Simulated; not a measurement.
Effect of holes 3.0×10^21 cm⁻³ on MoSe2

Take MoSe2 (space group P6_3/mmc, No. 194; a = 3.305 Å, c = 13.091 Å; layered, stacked along the Cartesian z axis) as the base.

Modification: hole doping at 3.0×10^21 cm⁻³ (0.371 per cell), with a uniform compensating background at fixed cell and a 300 K Fermi–Dirac width.

The values are results of an electronic-structure code, r2SCAN+rVV10, PAW, cutoff 500 eV, no spin-orbit coupling, earlier PAW set, not measurements. Settings: 16×16×4 k-points, 0.0259 eV Fermi–Dirac smearing.

- Gap between the host's bands: 1.01 eV (base 0.99 eV)
- Gap character: indirect, Γ → k = (0.188, 0.188, 0) in the run's primitive reciprocal basis (base indirect, Γ → k = (0.188, 0.188, 0) in the run's primitive reciprocal basis)
- Fermi level relative to the doped band's edge (positive inside the band; to 0.05 eV): +0.55 eV

Carriers are added with a uniform compensating background; total energy and stress of such cells depend on the potential's zero and are not compared; many-body gap narrowing is missing at this level. No phonon test of stability was made.
